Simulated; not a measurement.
Consider the strain energy of GaN, cell A over cell B. The value is E(A) − E(B), in meV per atom.

A: GaN (wurtzite, P6₃mc), 4 atoms in the cell, strained: lattice held at the given values, k-point mesh 10×10×6 on the run's own vectors.
```
GaN
1.0
    3.31649     0.00000     0.00000
   -1.65824     2.87216     0.00000
    0.00000     0.00000     5.08851
Ga N
2 2
Direct
  0.66667   0.33333   0.49435
  0.33333   0.66667   0.99435
  0.66667   0.33333   0.88065
  0.33333   0.66667   0.38065
```

B: GaN (wurtzite, P6₃mc), 4 atoms in the cell, strained: lattice held at the given values, k-point mesh 11×11×6 on the run's own vectors.
```yaml
crystal:
  lattice:
    - [3.18893, 0.00000, 0.00000]
    - [-1.59446, 2.76169, 0.00000]
    - [0.00000, 0.00000, 5.19236]
  atoms:
    - { symbol: Ga, position: [0.66667, 0.33333, 0.49908] }
    - { symbol: Ga, position: [0.33333, 0.66667, 0.99908] }
    - { symbol: N, position: [0.66667, 0.33333, 0.87592] }
    - { symbol: N, position: [0.33333, 0.66667, 0.37592] }
```

All numbers come from an electronic-structure code, plane waves with PAW, the program's default PAW set, cutoff 420 eV, 500 eV for r2SCAN. The structures are at rest with PBE, within the held lattices; other levels are single points on them. HSE06 runs on coarser k-point meshes, mended by the PBE difference between the two meshes. Neutral cells; Fermi-Dirac smearing of at most 0.05 eV in the solids, energies taken to zero width. The lattices are those relaxed with PBE or held as stated, so at other levels the solids can be strained, which adds to the spread. A dispersion term (D3(BJ), or D4 for r2SCAN) was computed beside these levels and is taken off wherever the name lacks it. Nuclei at rest; no vibrational terms.

Q: Give the value at the level r2SCAN.

A: 51 meV/atom for A less B, so GaN (wurtzite, P6₃mc) (B) lies lower.

Q: What do the other levels give, and how wide is the spread?

A: 
```
Functional  value (meV/atom)  less r2SCAN
----------  ----------------  -----------
PBE                       23          -28
HSE06                     50           -1
```

The levels span 28 meV/atom, from PBE (23) to r2SCAN (51).
